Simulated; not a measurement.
The reference is a 12-atom supercell of Ag in the fcc (Cu type) structure (space group Fm-3m, No. 225; a = 4.105 Å) at its relaxed geometry.

Computed with r2SCAN (plane waves to 500 eV, PAW, no spin-orbit coupling).

For the base:

| Quantity | Value |
|---|---|
| Pressure | 0.0 GPa |
| Mean distance from the defect site to its nearest host atoms | 5.49 bohr |

One thing is altered: one Ag atom is replaced by Cr, atoms relaxed at fixed cell, starting from a slightly rattled geometry.

Tabulated Pauling electronegativity and covalent radius: Ag 1.93, 1.45 Å; Cr 1.66, 1.39 Å.

Q: Predict the new pressure, largest displacement of a host atom from its site in the perfect cell and mean distance from the defect site to its nearest host atoms.

A: The pressure goes from zero to -0.3 GPa; the largest displacement of a host atom from its site in the perfect cell is 0.01 Å; the mean distance from the defect site to its nearest host atoms is nearly the same (5.49 bohr against 5.48 bohr).

Other magnetic orders, which the real material may have, were not ruled out. In so small a cell the defect repeats every few ångströms: this is an ordered compound, not a dilute defect. The defect cell is spin-polarised and ends with 4.5 μB, a fractional moment that hangs on the mesh and smearing.

The program is an electronic-structure code.
